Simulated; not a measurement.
Start of a relaxation of (Ge,Sn) alloy cell SnGe7 (diamond start), prepared with a machine-learned potential:

```yaml
crystal:
  lattice:
    - [-5.87291, 5.87523, 5.87467]
    - [5.87347, -5.87551, 5.87551]
    - [5.87235, 5.87495, -5.87495]
  atoms:
    - { symbol: Ge, position: [0.00629, 0.25557, 0.76729] }
    - { symbol: Ge, position: [0.02430, 0.51758, 0.49936] }
    - { symbol: Ge, position: [0.00250, 0.75203, 0.26344] }
    - { symbol: Ge, position: [0.25626, 0.00141, 0.74855] }
    - { symbol: Sn, position: [0.99736, 0.00340, 0.00018] }
    - { symbol: Ge, position: [0.26305, 0.24543, 0.50134] }
    - { symbol: Ge, position: [0.25312, 0.50710, 0.25164] }
    - { symbol: Ge, position: [0.49470, 0.75103, 0.74498] }
    - { symbol: Ge, position: [0.26028, 0.74750, 0.99998] }
    - { symbol: Ge, position: [0.49448, 0.99312, 0.49492] }
    - { symbol: Ge, position: [0.48164, 0.22674, 0.22423] }
    - { symbol: Sn, position: [0.74564, 0.49516, 0.76189] }
    - { symbol: Ge, position: [0.49672, 0.49793, 0.00498] }
    - { symbol: Ge, position: [0.74405, 0.76923, 0.49325] }
    - { symbol: Ge, position: [0.73187, 0.98258, 0.23583] }
    - { symbol: Ge, position: [0.74774, 0.25287, 0.00648] }
    - { symbol: Ge, position: [0.25626, 0.50485, 0.00772] }
    - { symbol: Ge, position: [0.26028, 0.76278, 0.76029] }
    - { symbol: Ge, position: [0.25312, 0.99601, 0.50148] }
    - { symbol: Ge, position: [0.49672, 0.24878, 0.99174] }
    - { symbol: Ge, position: [0.26305, 0.26762, 0.26171] }
    - { symbol: Ge, position: [0.48164, 0.50490, 0.75741] }
    - { symbol: Ge, position: [0.49448, 0.75136, 0.49956] }
    - { symbol: Ge, position: [0.73187, 0.99928, 0.99603] }
    - { symbol: Ge, position: [0.49470, 0.99367, 0.24972] }
    - { symbol: Ge, position: [0.74405, 0.22482, 0.75080] }
    - { symbol: Sn, position: [0.74564, 0.50048, 0.48375] }
    - { symbol: Ge, position: [0.02430, 0.75673, 0.02494] }
    - { symbol: Ge, position: [0.74774, 0.74488, 0.24126] }
    - { symbol: Ge, position: [0.00629, 0.00072, 0.73900] }
    - { symbol: Sn, position: [0.99736, 0.24396, 0.49718] }
    - { symbol: Ge, position: [0.00250, 0.50047, 0.23906] }
```

These are PBE (plane waves to 420 eV, PAW) values and carry that method's errors. Scalar-relativistic, without spin–orbit coupling. Its k-point mesh 3×3×3, Fermi–Dirac width 0.01 eV.

Held fixed: nothing of the cell; free forces relaxed under 0.03 eV/Å.

Question: What does it relax into, and how much energy is released?

Answer: The energy falls by 0.387 eV, and the end has space group C2, which the start had and the run cannot lower.

```yaml
crystal:
  lattice:
    - [-5.87458, 5.87679, 5.87572]
    - [5.87565, -5.87830, 5.87830]
    - [5.87350, 5.87722, -5.87722]
  atoms:
    - { symbol: Ge, position: [0.00241, 0.25123, 0.76123] }
    - { symbol: Ge, position: [0.01487, 0.51300, 0.49834] }
    - { symbol: Ge, position: [0.00373, 0.75221, 0.25625] }
    - { symbol: Ge, position: [0.25154, 0.00135, 0.74664] }
    - { symbol: Sn, position: [0.99929, 0.00097, 0.00165] }
    - { symbol: Ge, position: [0.26196, 0.25021, 0.50228] }
    - { symbol: Ge, position: [0.25460, 0.50441, 0.25327] }
    - { symbol: Ge, position: [0.49506, 0.75028, 0.74748] }
    - { symbol: Ge, position: [0.25225, 0.74660, 0.00024] }
    - { symbol: Ge, position: [0.49852, 0.99629, 0.49864] }
    - { symbol: Ge, position: [0.49057, 0.23778, 0.23521] }
    - { symbol: Sn, position: [0.75057, 0.49710, 0.76170] }
    - { symbol: Ge, position: [0.49555, 0.49772, 0.00111] }
    - { symbol: Ge, position: [0.74761, 0.76388, 0.49415] }
    - { symbol: Ge, position: [0.73492, 0.98811, 0.23761] }
    - { symbol: Ge, position: [0.74655, 0.24812, 0.00340] }
    - { symbol: Ge, position: [0.25154, 0.50019, 0.00489] }
    - { symbol: Ge, position: [0.25225, 0.75566, 0.75202] }
    - { symbol: Ge, position: [0.25460, 0.00019, 0.50133] }
    - { symbol: Ge, position: [0.49555, 0.24783, 0.99445] }
    - { symbol: Ge, position: [0.26196, 0.26175, 0.25968] }
    - { symbol: Ge, position: [0.49057, 0.50278, 0.75536] }
    - { symbol: Ge, position: [0.49852, 0.75223, 0.49987] }
    - { symbol: Ge, position: [0.73492, 0.99681, 0.99731] }
    - { symbol: Ge, position: [0.49506, 0.99478, 0.24758] }
    - { symbol: Ge, position: [0.74761, 0.23373, 0.75345] }
    - { symbol: Sn, position: [0.75057, 0.50347, 0.48887] }
    - { symbol: Ge, position: [0.01487, 0.75187, 0.01653] }
    - { symbol: Ge, position: [0.74655, 0.74843, 0.24315] }
    - { symbol: Ge, position: [0.00241, 0.00118, 0.74118] }
    - { symbol: Sn, position: [0.99929, 0.24832, 0.49764] }
    - { symbol: Ge, position: [0.00373, 0.50152, 0.24748] }
```
